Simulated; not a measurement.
We consider TiS2 (P-3m1, No. 164, 3 atoms in the cell; start COD 2106942), described by r²SCAN+rVV10 (PAW).

Numerical settings: plane-wave cutoff 560 eV, 18×18×6 k mesh (along the axes of the cell as run), Fermi–Dirac smearing 0.05 eV, no spin polarisation, scalar-relativistic PAW data made under PBE.

Cell (relaxed at this level):

```cif
data_S2Ti
_chemical_formula_sum 'Ti1 S2'
_space_group_name_H-M_alt 'P-3m1'
_space_group_IT_number 164
_space_group_name_Hall '-P 3 2"'
_cell_length_a 3.41045
_cell_length_b 3.41045
_cell_length_c 5.74125
_cell_angle_alpha 90.000
_cell_angle_beta 90.000
_cell_angle_gamma 120.000
loop_
_atom_site_label
_atom_site_type_symbol
_atom_site_symmetry_multiplicity
_atom_site_Wyckoff_symbol
_atom_site_fract_x
_atom_site_fract_y
_atom_site_fract_z
_atom_site_occupancy
Ti1 Ti 1 a 0.00000 0.00000 0.00000 1
S1 S 2 d 0.66667 0.33333 0.24495 1
```

### Question
Give the computed band gap.

### Answer

- band gap = 0.13 eV (under three smearing widths, so not firm)

Note: the relaxation could not lower the start's symmetry, so the cell can be a saddle point above a distorted one.

The program is a code for electronic structure.
